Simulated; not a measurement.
**Stackings of Ti-slab on hBN**

Shifts are of the upper layer in fractions of its own cell; each row is held in its registry by symmetry or ends near it. The vacuum step is the top level less the bottom one. A 2×2 cell of hBN lies below a √3×√3 cell of a four-layer Ti slab, with the two lattices turned by 30° and strained to one fixed cell. The layers can buckle, so the spacing is the height from the topmost B or N atom to the lowest Ti atom, not between mean planes.

The numbers are results of PBE+D3(BJ) (plane waves to 420 eV, PAW), not measurements. Scalar-relativistic, without spin–orbit coupling; the runs are not spin-polarised. A dipole correction is on.

```json
[
 {"registry and contact": "antiparallel, shifted by (1/3,2/3), started at 3.1 Å", "space group": "P3", "spacing (Å)": "1.85", "energy over the lowest (meV/Å²)": "0.0", "vacuum step (eV)": "+1.26"},
 {"registry and contact": "antiparallel, shifted by (1/3,2/3), started at 2.1 Å", "space group": "P3", "spacing (Å)": "1.85", "energy over the lowest (meV/Å²)": "0.0", "vacuum step (eV)": "+1.26"},
 {"registry and contact": "parallel, no shift, started at 3.1 Å", "space group": "P3", "spacing (Å)": "3.46", "energy over the lowest (meV/Å²)": "48.0", "vacuum step (eV)": "+1.04"},
 {"registry and contact": "parallel, no shift, started at 2.1 Å", "space group": "P3", "spacing (Å)": "1.98", "energy over the lowest (meV/Å²)": "16.1", "vacuum step (eV)": "+1.31"}
]
```
